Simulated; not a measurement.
A self-consistent single point of LaBi (rock salt with the La atom moved off its site, which lowers the symmetry to I4mm; 2 atoms in the cell) with the unnamed code.

Method: PBEsol, default PAW files made with PBE (plane waves; the unnamed code).

```xyz
2
Lattice="0.0000 3.3483 3.3483 3.3483 0.0000 3.3483 3.3483 3.3483 0.0000" Properties=species:S:1:pos:R:3 pbc="T T T"
La     3.3483     3.3483     3.3983
Bi     0.0000     0.0000     0.0000
```

Reference input (self-consistent single point, DFT, PBEsol, plane waves, default PAW files made with PBE): basis.ecutwfc = 30.9 Ry; kpoints.mp_grid.grid = 9 9 9; hamiltonian.xc = pbesol; hamiltonian.pseudopotentials = {kind: paw} (the program's default PAW files); scf.occupations.method = gaussian; scf.occupations.width = 0.0073 Ry. This run's input differs from it in these lines:

Unnamed-code input:
```diff
@@ -12,3 +12,3 @@
 kpoints:
-  mp_grid: { grid: [9, 9, 9] }
+  mp_grid: { grid: [5, 5, 5] }
 hamiltonian:
@@ -17,3 +17,3 @@
 scf:
-  occupations: { method: gaussian, width: 0.0073 Ry }
+  occupations: { method: tetrahedron }
 output:
```

Output (repeated stretches shortened):

```
SCF iter   1: F=—  HF=-18405.328842 eV  |F-HF|=—  |Δ(HF+E_count)|=         —  Δρ=1.57e-3  dr2=1.94e-3  ethr=1.77e-3  ⟨swp⟩=4.4  Hψ=1304  notcnv=0
all-band conjugate gradients solve this SCF's bands
preconditioner: auto → Kerker (q_TF=auto, 2.286 Å⁻¹)
SCF iter   2: F=—  HF=-18405.329435 eV  |F-HF|=—  |Δ(HF+E_count)|=   5.93e-4  Δρ=9.04e-4  dr2=5.36e-4  ethr=7.47e-6  ⟨swp⟩=2.7  Hψ=785  notcnv=0
SCF iter   3: F=—  HF=-18405.329475 eV  |F-HF|=—  |Δ(HF+E_count)|=   3.94e-5  Δρ=2.26e-4  dr2=7.30e-5  ethr=2.06e-6  ⟨swp⟩=2.6  Hψ=585  notcnv=0
   [... lines left out ...]
SCF iter   5: F=—  HF=-18405.329463 eV  |F-HF|=—  |Δ(HF+E_count)|=   3.52e-6  Δρ=2.32e-5  dr2=6.92e-7  ethr=2.96e-8  ⟨swp⟩=4.0  Hψ=637  notcnv=0
SCF iter   6: F=-18405.329458 eV  HF=-18405.329458 eV  |F-HF|=1.76e-8  |Δ(HF+E_count)|=   4.38e-6  Δρ=6.70e-6  dr2=5.56e-8  ethr=3.85e-10  ⟨swp⟩=5.1  Hψ=1309  notcnv=0
the band table was not solved further: it holds the bands as the self-consistency loop left them (on a frozen-density pass, as that pass's own solve left …
SCF 1 converged in 6 iterations: F = -18405.329458 eV  dr2 = 5.56e-8
Stability not checked (fill_not_monotonic)
Free energy (F): -18405.329458 eV
Internal energy: -18405.329377 eV  (E = F + TS)
E sigma→0 (E₀):  -18405.329458 eV
Entropy (-TS):   -0.000081 eV (-0.040 meV/atom)
Fermi energy:    9.437449 eV
--- Forces (eV/Å), atoms counted from 1 ---
  atom   1  La     0.00000000     0.00000000    -0.05803257
  atom   2  Bi     0.00000000    -0.00000000     0.05799883
--- Stress (GPa, compression-positive) ---
       -2.681549       0.000000       0.000000
        0.000000      -2.681549       0.000000
        0.000000       0.000000      -2.579324
  P = ⅓ Tr σ = -2.6475 GPa (-26.475 kbar)
  The stress holds the Pulay correction. Without it, at fixed plane waves, as pw.x and ABINIT print it: P = -2.6587 GPa
```

The run converged in 6 iterations. Against the reference run the free energy goes up by 12.8 meV/atom, the pressure goes from -2.87 to -2.65 GPa and the largest force goes from 0.141 to 0.058 eV/Å. These shifts are numerical: the mesh is coarser and the occupation method differs, and with tetrahedra and partly filled bands, as in this metal, the printed forces and stress need not agree with the energy. The smaller force doesn't mean that the atoms are nearer to equilibrium.

The starting cell comes from a database of computed structures (which also holds hypothetical and non-ambient phases and stackings), without a prior relaxation at this level. Its lattice was rescaled by up to half a per cent. One atom was moved a little off its site on purpose. The unnamed code's pressure includes its estimate of the finite-basis (Pulay) stress.
